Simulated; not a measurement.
Results of LDA (PAW) for cubic perovskite KZnF3.

Run with plane-wave cutoff 520 eV, 6×6×6 k mesh, perturbation theory, scalar-relativistic PAW data made under PBE.

Computed at the level's own relaxed cell.

```xyz
5
Lattice="3.9731 0.0000 0.0000 0.0000 3.9731 0.0000 0.0000 0.0000 3.9731" Properties=species:S:1:pos:R:3 pbc="T T T"
K      0.0000     0.0000     0.0000
Zn     1.9865     1.9865     1.9865
F      1.9865     0.0000     1.9865
F      0.0000     1.9865     1.9865
F      1.9865     1.9865     0.0000
```

Harmonic phonon frequencies (cm⁻¹; i marks an imaginary mode; at Γ without the LO shift):

```tsv
q point	frequencies
Γ	0 0 0 128 128 128 144 144 144 180 180 180 459 459 459
X	89 89 108 108 156 158 165 165 171 171 196 300 456 456 476
M	30 107 121 121 124 167 167 172 172 255 269 269 314 453 525
R	16 16 16 130 130 130 236 236 236 250 250 250 313 313 558
```

No imaginary mode appears at these points.

Note: the relaxation kept the cubic symmetry. The real frequencies show that the cell is stable against small distortions at these four points; other wavevectors were not tested.

The program is a first-principles code.
